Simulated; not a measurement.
**Pressure series in HfO2**

The parent structure is HfO2 (space group P4_2/nmc, No. 137; a = 3.568 Å, c = 5.167 Å).

Cell and atoms are relaxed at each pressure.

Calculations: PBEsol, no SOC, earlier PAW set.

Computed cases, in order: pressure −2 GPa; pressure −1 GPa; 0 GPa (base); pressure 3 GPa; pressure 15 GPa; pressure 30 GPa; pressure 50 GPa; pressure 75 GPa; pressure 100 GPa.

Question: Between which two neighbouring cases does the space group, found with a tolerance of 0.01 Å, change?

Answer: Between pressure 50 GPa (P4_2/nmc (No. 137)) and pressure 75 GPa (Fm-3m (No. 225)). The whole series: pressure −2 GPa: P4_2/nmc (No. 137); pressure −1 GPa: P4_2/nmc (No. 137); 0 GPa (base): P4_2/nmc (No. 137); pressure 3 GPa: P4_2/nmc (No. 137); pressure 15 GPa: P4_2/nmc (No. 137); pressure 30 GPa: P4_2/nmc (No. 137); pressure 50 GPa: P4_2/nmc (No. 137); pressure 75 GPa: Fm-3m (No. 225); pressure 100 GPa: Fm-3m (No. 225).

Load acts through the strain it causes; cell and atoms are relaxed under it. At 50 GPa the cell is already almost cubic (oxygen at z = 0.2476, against 0.25 in the cubic structure), so its tetragonal label hangs on the symmetry tolerance, and a slightly looser one would put the change before 50 GPa. No phonon test of stability was made. Competing high-pressure phases were not computed. This is not the structure that HfO2 has at room temperature and ambient pressure.
